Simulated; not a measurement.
Worked example: relaxation of the atoms of TaTc (P1, 2 atoms in the cell).

Computed with PBEsol, default PAW files made with PBE (plane waves).

The change in words: atoms moved at random; scf.convergence.dr2_threshold: default (1e-07 eV) → 0.001 eV; relax: default → atoms; relax.f_tol: default → 0.03 eV/Å. Reference geometry:
```
TaTc
1.0
    3.17200     0.00000     0.00000
    0.00000     3.17200     0.00000
    0.00000     0.00000     3.17200
Ta Tc
1 1
Direct
  0.00000   0.00000   0.00000
  0.50000   0.50000   0.50000
```

Reference input (self-consistent single point, DFT, PBEsol, plane waves, default PAW files made with PBE): kpoints.mp_grid.grid = 10 10 10; hamiltonian.xc = pbesol; hamiltonian.pseudopotentials = {kind: paw} (the program's default PAW files); scf.occupations.method = cold; scf.occupations.width = 0.05 eV. This run's input differs from it in these lines:

Input:
```diff
@@ -7,4 +7,4 @@
   atoms:
-    - { symbol: Ta, position: [0.00000000, 0.00000000, 0.00000000] }
-    - { symbol: Tc, position: [0.50000000, 0.50000000, 0.50000000] }
+    - { symbol: Ta, position: [0.00138400, 0.00533100, 0.01431100] }
+    - { symbol: Tc, position: [0.49861600, 0.49466900, 0.48568900] }
 kpoints:
@@ -20,2 +20,6 @@
     width: 0.05 eV
+  convergence:
+    dr2_threshold: 1.0e-03 eV
+relax:
+  f_tol: 0.03
 output:
```

Output, abridged:

```
   [... SCF lines of the steps left out ...]
relax step   1: F+E_penalty+E_count = -15145.11028255 eV  Δ(F+E_penalty+E_count) = +0.000e0 eV  max|allowed force component| = 6.969e-1 eV/Å  Δτ_max = 0.0000 Å  (4 SCF iters, accepted)
relax step   2: F+E_penalty+E_count = -15145.14298864 eV  Δ(F+E_penalty+E_count) = -3.271e-2 eV  max|allowed force component| = 2.539e-1 eV/Å  Δτ_max = 0.0658 Å  (3 SCF iters, accepted)
relax step   3: F+E_penalty+E_count = -15145.14766652 eV  Δ(F+E_penalty+E_count) = -4.678e-3 eV  max|allowed force component| = 2.779e-3 eV/Å  Δτ_max = 0.0174 Å  (2 SCF iters, accepted)
Stability not checked (fill_not_monotonic)
Free energy (F): -15145.147667 eV
Internal energy: -15145.147487 eV  (E = F + TS)
E sigma→0 (E₀):  -15145.147607 eV
Entropy (-TS):   -0.000179 eV (-0.090 meV/atom)
Fermi energy:    20.892619 eV
--- Forces (eV/Å), atoms counted from 1 ---
  atom   1  Ta    -0.00117072    -0.00354131    -0.00285787
  atom   2  Tc     0.00081613     0.00201655    -0.00302506
--- Stress (GPa, compression-positive) ---
       -4.882511       0.000019       0.000102
        0.000019      -4.882855       0.000433
        0.000103       0.000435      -4.885811
  P = ⅓ Tr σ = -4.8837 GPa (-48.837 kbar)
   [... lines left out ...]
--- Relaxed structure (3 steps of the walk, 3 accepted, 0 SCFs on fresh bases) ---
  F+E_penalty+E_count = -15145.14766652 eV   max|allowed force component| = 2.779e-3 eV/Å
  atoms:
    - { symbol: Ta, position: [2.3384113558911713e-5, 6.998251922359016e-5, 4.722694173858079e-5] }
    - { symbol: Tc, position: [0.49997661588644104, 0.4999300174807765, 0.4999527730582614] }
```

The run converged. 

Summary of the result:
| Quantity | Result |
|---|---|
| Free energy E − TS (on the zero of these files) | -15145.1477 eV |
| Fermi level (on the code's own zero) | 20.89 eV |
| Pressure | -4.88 GPa |
| Largest force (vector length) | 0.005 eV/Å |
| Relaxation steps | 3 |

The starting cell comes from a database of published, mostly measured structures (it also holds non-ambient and calculated ones), without a prior relaxation at this level. For this run, on top of that: atoms moved at random. Spin polarisation is off. The program's pressure includes its estimate of the finite-basis (Pulay) stress.

Cost on one core of a shared machine: roughly 80 s.
